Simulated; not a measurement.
Step 1 of the relaxation of Se vacancy + Se vacancy in monolayer 1H WSe2, charge 0: positions (Å) and forces (eV/Å). The numbers are results of PBE, PAW (plane waves to 420 eV), not measurements. 3×3×1 Γ-centred k-points, no spin polarisation. The relaxation began from host sites, with small random moves.

```
46
Lattice="13.2809 0.0000 0.0000 -6.6404 11.5016 0.0000 0.0000 0.0000 20.0000" Properties=species:S:1:pos:R:3:forces:R:3 pbc="T T T"
W      0.0235     1.9421    10.0491    0.3850   -0.1666   -1.5569
Se     1.6621     0.9001     8.3082   -0.4708    0.8148    0.4897
W     -1.6939     4.7486    10.0234    1.5486    0.4238   -1.0790
Se     0.0572     3.8164     8.3164   -0.8131   -0.1304    0.5551
W     -3.3167     7.6710    10.0076   -0.2326   -0.0014   -0.2196
Se    -1.6558     6.7161    11.6743    0.2072   -0.5297    0.0641
Se    -1.6665     6.7149     8.3246   -0.0875   -0.5209    0.1453
W     -4.9733    10.5941    10.0309   -0.0399   -0.0666   -0.5989
Se    -3.3285     9.5869    11.6755   -0.0251    0.4354    0.2503
Se    -3.3221     9.5908     8.3281   -0.3191    0.0944    0.1914
W      3.2750     1.9442     9.9716   -0.4004   -1.1283    0.2346
Se     4.9855     0.9656    11.6765   -0.6589    0.0235   -0.1699
Se     4.9771     0.9665     8.3242   -0.1158    0.0984    0.1113
W      1.6670     4.8261     9.9509   -0.5689   -1.1673    0.8384
Se     3.2770     3.7923    11.6806   -0.5546    0.0971   -0.1560
Se     3.3274     3.8291     8.3244   -0.0010    0.1441   -0.4667
W      0.0007     7.6627     9.9926   -0.0340   -0.2532    0.2399
Se     1.6621     6.7020    11.6734   -0.2710   -0.2589   -0.0328
Se     1.6533     6.7045     8.3252    0.1593    0.2122   -0.5267
W     -1.6596    10.5394    10.0082   -0.2531    0.3068   -0.0436
Se     0.0012     9.5757    11.6786   -0.0142    0.0150    0.0330
Se    -0.0070     9.5839     8.3162    0.0646    0.0395    0.1215
W      6.6461     1.9221    10.0047    0.1649   -0.0814   -0.1371
Se     8.3060     0.9560    11.6850   -0.1353   -0.0268    0.0029
Se     8.3074     0.9544     8.3175   -0.0862    0.0023    0.1182
W      4.9776     4.7894     9.9920    0.0098    0.0630    0.4778
Se     6.6459     3.8269    11.6768   -0.0916    0.1163    0.0563
Se     6.6346     3.8370     8.3278    0.0618   -0.0304   -0.1082
W      3.3209     7.6668     9.9911   -0.0238    0.0240    0.2434
Se     4.9733     6.7127    11.6828    0.0188   -0.1137   -0.0478
Se     4.9832     6.7156     8.3274    0.0234   -0.1112   -0.1244
W      1.6566    10.5406    10.0079    0.0608   -0.0056   -0.2407
Se     3.3174     9.5812    11.6705    0.0483   -0.0216    0.0692
Se     3.3250     9.5771     8.3212   -0.0770    0.0908   -0.0374
W      9.9603     1.9127    10.0080   -0.1747    0.5818   -0.3403
Se    11.5694     0.9891    11.6824    1.2494   -0.0180    0.1594
Se    11.6224     0.9646     8.3282    0.6116    0.3210    0.3511
W      8.3023     4.7835     9.9995   -0.1004    0.1273   -0.1002
Se     9.9640     3.8398    11.6842    0.0999   -0.2735    0.2775
Se     9.9573     3.8349     8.3135    0.1421    0.0121    0.1016
W      6.6371     7.6642    10.0076    0.0491    0.0552   -0.1195
Se     8.3006     6.7034    11.6714   -0.0193    0.0020    0.1227
Se     8.2980     6.7175     8.3193    0.0606   -0.0519    0.1731
W      4.9831    10.5378     9.9933    0.1976    0.2902    0.2691
Se     6.6436     9.5908    11.6840    0.0892    0.4109    0.0169
Se     6.6466     9.5827     8.3154    0.3162    0.1557    0.3912
```

The cell's energy here lies 0.98 eV above the relaxed end, reached after 6 steps.
